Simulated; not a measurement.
Surface energy of faces of hcp Zn in PBE and in RPBE, in the program (plane waves, PAW). Symmetric slabs relaxed with PBE from ideal cuts in 1x1 cells (the lowest computed cut and spin start of each face; real faces may reconstruct in larger cells); RPBE values are single points on them, with the bulk at the same level. No spin-orbit coupling, no U.

```
face     PBE (J/m²)  RPBE (J/m²)
-------  ----------  -----------
(0001)         0.30         0.22
(10-10)        0.58         0.37
(10-11)        0.70         0.53
(10-12)        0.64         0.46
(10-13)        0.62            ?
(11-20)        0.97         0.77
(11-21)        0.92         0.74
(11-22)        0.80         0.61
(11-23)        0.62         0.47
```

Task: Fit a straight line y = a·x + b by least squares to the 8 complete rows (x: PBE (J/m²); y: RPBE (J/m²)).

Result: the means are x̄ = 0.6912 and ȳ = 0.5212; Σ(x − x̄)² = 0.31509 and Σ(x − x̄)(y − ȳ) = 0.27059, so a = 0.859 and b = ȳ − a·x̄ = -0.072. The largest residual is 0.056.

Task: What does the line predict for the withheld row, (10-13), and what did the calculation give?

Result: the line gives 0.46; the calculation gave 0.50, a miss of 0.04, of the size of the fitted rows' scatter and rounding.

The program is a first-principles code.
